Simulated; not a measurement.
Consider a periodic stack without vacuum, NbAs (0 0 1) on alpha cristobalite (0 0 1) (film strained to the substrate, started from cuts of the bulks and a machine-learned relaxation): substrate slab Si7O16, film Nb8As8, surface cells [[0, 1], [-1, 0]] and [[-1, 1], [-1, -1]], film strained by +3.5 and +3.5 %, outermost planes O/O and As/Nb as cut, which need not be the usual terminations and can put a slab off its formula. Its start:

```
CELL_PARAMETERS angstrom
      5.08305     0.00000    -0.05150
      0.00000     5.08305    -0.03793
      0.57335    -2.31844    25.78543
ATOMIC_POSITIONS crystal
  Si 0.19542 0.27735 0.21274
  Si 0.76189 0.75199 0.07311
  Si 0.69738 0.29310 0.14291
  Si 0.27201 0.81210 0.28267
  O  0.19406 0.51405 0.25944
  O  0.40681 0.35109 0.16840
  O  0.81318 0.55380 0.11789
  O  0.90538 0.23338 0.18731
  O  0.01832 0.81499 0.03718
  O  0.27078 0.00133 0.23544
  O  0.55496 0.58702 0.03376
  O  0.66173 0.03855 0.09978
  Si 0.17822 0.42264 0.48990
  Si 0.76778 0.92438 0.35266
  Si 0.68083 0.45840 0.42144
  O  0.25026 0.66322 0.53563
  O  0.37804 0.42885 0.44114
  O  0.72972 0.74765 0.40134
  O  0.87732 0.42529 0.46994
  O  0.06479 0.90250 0.32895
  O  0.22957 0.18207 0.52737
  O  0.56546 0.82384 0.30674
  O  0.72514 0.23349 0.37321
  Nb 0.32089 0.95385 0.63953
  Nb 0.83861 0.44891 0.63945
  Nb 0.08899 0.86024 0.96419
  Nb 0.57281 0.40648 0.96334
  As 0.31125 0.42402 0.59060
  As 0.81411 0.93013 0.60719
  As 0.58661 0.88665 0.93552
  As 0.07814 0.35075 0.93732
  Nb 0.34027 0.56827 0.85865
  Nb 0.84319 0.06674 0.85693
  Nb 0.59077 0.75477 0.74802
  Nb 0.08666 0.25010 0.74800
  As 0.34236 0.04664 0.82263
  As 0.84114 0.54594 0.82290
  As 0.09142 0.73054 0.71375
  As 0.58312 0.23713 0.71296
```

The start was prepared with a machine-learned potential, and the result is one local minimum, with the in-plane cell held and forces under 0.04 eV/Å; the film can end far from its bulk form.

All values below come from PBE (plane waves to 420 eV, PAW). Spin–orbit coupling is left out; the runs are not spin-polarised; PBE gaps are too small against experiment. Its k-point mesh 6×6×1, Fermi–Dirac width 0.05 eV.

Q: Predict the relaxed interface.

A: 
- period = 25.64 Å
- gaps between the outermost planes at the two interfaces = 1.27 and 1.80 Å
- Nb–O contacts across the interfaces within 1.22 times the sum of covalent radii = 3, mean 1.97 Å
- As–O contacts across the interfaces within 1.22 times the sum of covalent radii = 1, mean 1.82 Å
